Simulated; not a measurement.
PBE against PBEsol: Sr

The parent structure is Sr in the fcc (Cu type) structure (space group Fm-3m, No. 225; a = 6.029 Å).

(Cell as relaxed with PBE.)

Levels (PAW, earlier PAW set): PBE (420 eV, spin-orbit coupling left out); PBEsol (420 eV, no spin-orbit coupling).

Each level relaxes its own structure.

```tsv
quantity	PBE	PBEsol
volume per atom	54.78 Å³	51.94 Å³
lattice parameter a	6.029 Å	5.923 Å
band gap	zero	zero
```

PBE's volume per atom lies 2.849 Å³ above PBEsol's (5.5 %); PBE's lattice parameter a lies 0.106 Å above PBEsol's (1.8 %); the two agree on the band gap. Neither level is exact; PBEsol is the comparison here, not a measurement.

No phonon test of stability was made.
